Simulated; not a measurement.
Start from Ge in the diamond structure (space group Fd-3m, No. 227; a = 5.762 Å). Axes: x, y, z lie along the cube axes.

All numbers come from DFT with PBE, PAW potentials and a 420 eV plane-wave cutoff, no spin-orbit coupling.

For the base:

```
Item        Value
--------  -------
Pressure  0.0 GPa
```

Modification: compressive biaxial strain of 1.25 % in the plane normal to [111], as in epitaxy on a mismatched substrate; the out-of-plane cell vector and the atoms relax.

Q: How does this affect the pressure?

A: The pressure (mean of the normal stresses, compression positive) goes from zero to 1.3 GPa.

Q: How does this affect the energy relative to the base?

A: The energy grows by 3.5 meV/atom.

Whether these cells are dynamically stable was not tested.
